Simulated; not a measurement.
Relaxation of the outer planes of the (110) surface of NiAl in its 1x1 cell (cut with top plane Al + Ni, bottom plane Al + Ni), outermost plane spacing 2.05 Å in the ideal cut.

Method: PBE (plane waves to 420 eV, PAW).

Slab: 8 atoms, Al4Ni4, 6.1 Å thick at the start (thin: gaps and levels are the slab's own); k 13x9x1, smearing 0.1 eV, dipole-corrected; all atoms relaxed; held to the start's symmetry, so lower structures may exist; no spin (magnetic order not tried), no spin-orbit, no U.

```
plane    atoms  bulk spacing to the next (Å)  relaxed spacing (Å)  change (%)         rumpling (Å)
-----  -------  ----------------------------  -------------------  ----------  -------------------
1      Al + Ni                         2.045                2.046         0.1  0.17 (Al outermost)
```
